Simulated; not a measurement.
Consider the energy of cell A over Ni (fcc) and Si (diamond). Reaction: 2 Ni (fcc) + 20 Si (diamond) → cell A. The sign is products less reactants. The value is per atom of the right-hand side.

Cell A: a periodic stack of composition Ni2Si20, 2.71 g/cm³, strained in plane, with a, b and their angle held at those of Si (diamond, Fd-3m); spin state with PBE: no moments, k-point mesh 9×9×1.
```yaml
crystal:
  lattice:
    - [3.86767, 0.00000, -0.00007]
    - [1.93383, 3.34950, -0.00007]
    - [1.93326, 1.11617, 32.07586]
  atoms:
    - { symbol: Ni, position: [0.99824, 0.99824, 0.00521] }
    - { symbol: Si, position: [0.32677, 0.32677, 0.01963] }
    - { symbol: Si, position: [0.67356, 0.67356, 0.97928] }
    - { symbol: Ni, position: [0.30257, 0.30257, 0.09235] }
    - { symbol: Si, position: [0.62725, 0.62725, 0.11828] }
    - { symbol: Si, position: [0.97404, 0.97404, 0.07793] }
    - { symbol: Si, position: [0.69820, 0.69820, 0.90554] }
    - { symbol: Si, position: [0.03971, 0.03971, 0.88101] }
    - { symbol: Si, position: [0.06434, 0.06434, 0.80714] }
    - { symbol: Si, position: [0.40586, 0.40586, 0.78255] }
    - { symbol: Si, position: [0.43043, 0.43043, 0.70873] }
    - { symbol: Si, position: [0.77195, 0.77195, 0.68413] }
    - { symbol: Si, position: [0.79657, 0.79657, 0.61030] }
    - { symbol: Si, position: [0.13810, 0.13810, 0.58570] }
    - { symbol: Si, position: [0.60261, 0.60261, 0.19202] }
    - { symbol: Si, position: [0.26111, 0.26111, 0.21655] }
    - { symbol: Si, position: [0.23647, 0.23647, 0.29043] }
    - { symbol: Si, position: [0.89495, 0.89495, 0.31501] }
    - { symbol: Si, position: [0.87038, 0.87038, 0.38883] }
    - { symbol: Si, position: [0.52886, 0.52886, 0.41343] }
    - { symbol: Si, position: [0.50424, 0.50424, 0.48726] }
    - { symbol: Si, position: [0.16271, 0.16271, 0.51186] }
```

Reference: Ni (fcc, Fm-3m), 1 atom in the cell; spin state with PBE: net moment 0.6 μB a cell, k-point mesh 30×30×30 on the run's own vectors. Conventional cell: a = b = c = 3.5212 Å, α = β = γ = 90.00°.

Reference: Si (diamond, Fd-3m), 2 atoms in the cell, the relaxed perfect crystal repeated, atoms not moved again, k-point mesh 9×9×9 on the run's own vectors.

All numbers come from an electronic-structure code, plane waves with PAW, its PAW set soft_1, cutoff 420 eV, 500 eV for r2SCAN. The structures are at rest with PBE, within the held lattices; other levels are single points on them. Neutral cells; Fermi-Dirac smearing of at most 0.10 eV in the solids, energies taken to zero width. The lattices are those relaxed with PBE or held as stated, so at other levels the solids can be strained, which adds to the spread. Larger cells are relaxed from a start prepared with the learned potential CHGNet till forces fall under 0.03 eV/Å, which some starts already meet. A dispersion term (D3(BJ), or D4 for r2SCAN) was computed beside these levels and is taken off wherever the name lacks it. Space groups of crystals are read within 0.01 Å. Nuclei at rest; no vibrational terms. The structures are the rest points that the relaxations reached, not proven lowest. Spin states are those reached from the starting moments, not proven ground states. Values are for these cell sizes. Cell A has symmetry R-3m within 0.02 Å and got no random move, so less symmetric positions, which may lie lower, weren't tried.

Q: Estimate the value that r2SCAN returns for this input.

A: -72 meV/atom, for 2 Ni (fcc) + 20 Si (diamond) → cell A.

Q: How does the value move with the functional?

A: 
| Functional | value (meV/atom) | less r2SCAN |
|---|---|---|
| PBE | -75 | -3 |

The levels shown span only 3 meV/atom, too little to tell them apart.
